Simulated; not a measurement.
## Fe2As: As → Ge

The reference is Fe2As (space group P4/nmm, No. 129; a = 3.5701 Å, c = 5.7653 Å; ferromagnetic).

It is then changed as follows: Ge takes the place of As on all its sites; the structure is relaxed again.

All numbers come from PBEsol, PAW, 420 eV (no spin-orbit coupling). Γ-centred 13×13×8 mesh, Fermi–Dirac width 0.05 eV.

```csv
quantity,base,changed,shift
volume per atom,12.25 Å³,12.25 Å³,+0.007 Å³
density,8.43 g/cm³,8.33 g/cm³,-0.108 g/cm³
lattice parameter a,3.570 Å,3.455 Å,-0.115 Å
c/a ratio,1.615,1.783,+0.168
shortest interatomic distance,2.354 Å,2.366 Å,+0.0112 Å
band gap,zero,zero,–
magnetic state,ferromagnetic,ferromagnetic,–
largest site moment,2.15 μB,2.02 μB,-0.124 μB
```

Cost of the whole job for the changed cell (relaxation, final SCF and bands): around 12 core-minutes (rough).

The largest moment sits on different Fe sites: on 2c in Fe2As, on 2a in Fe2Ge. The 2a moment rises from 1.03 to 2.02 μB, and the total moment grows from 6.30 to 7.67 μB per cell.

The magnetic state is the one reached from the starting moments. Real Fe2As is antiferromagnetic, with a magnetic cell doubled along c, which the cell used here can't hold. Whether these cells are dynamically stable was not tested. As relaxed here, Fe2Ge is a hypothetical phase, not in the database extracts checked.
